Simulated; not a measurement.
Functionals compared on the (001) surface of rutile SnO2 in its 1x1 cell (cut with top plane 2 O + Sn, bottom plane 2 O + Sn), outermost plane spacing 1.62 Å in the ideal cut, in the program (plane waves, PAW). The structure was relaxed with PBE; the other rows are single points on it, each with its references at the same level. Cutoff 420 eV (500 eV for r2SCAN). Ionisation potential less electron affinity is the bulk band gap; PBE's edges come from a band calculation, the others move with the bulk's levels on the slab's mesh. HSE06 used the coarser mesh 3x3x1.

Slab: 24 atoms, O16Sn8, 11.3 Å thick at the start; k 5x5x1, smearing 0.025 eV, dipole-corrected; all atoms relaxed; symmetry of the start imposed; no spin, no spin-orbit, no U. These notes are the PBE run's.

| functional | surface energy (J/m²) | ionisation potential (eV) | electron affinity (eV) | rough cost of the single point |
|---|---|---|---|---|
| PBE | 1.75 | 6.42 | 5.74 | – |
| LDA | 2.23 | 6.75 | 6.22 | very roughly 60 core-seconds |
| PBEsol | 1.99 | 6.45 | 5.87 | around 70 core-seconds (rough) |
| RPBE | … | … | … | very roughly 90 core-seconds |
| r2SCAN | 2.16 | 6.80 | 5.48 | very roughly 2.2 core-minutes |
| HSE06 | 2.05 | 7.63 | 5.25 | very roughly 14 core-minutes |

**Question.** What belongs in the gaps?

**Answer.** 
- RPBE, surface energy (J/m²): 1.52
- RPBE, ionisation potential (eV): 6.28
- RPBE, electron affinity (eV): 5.51

The program is a first-principles code.
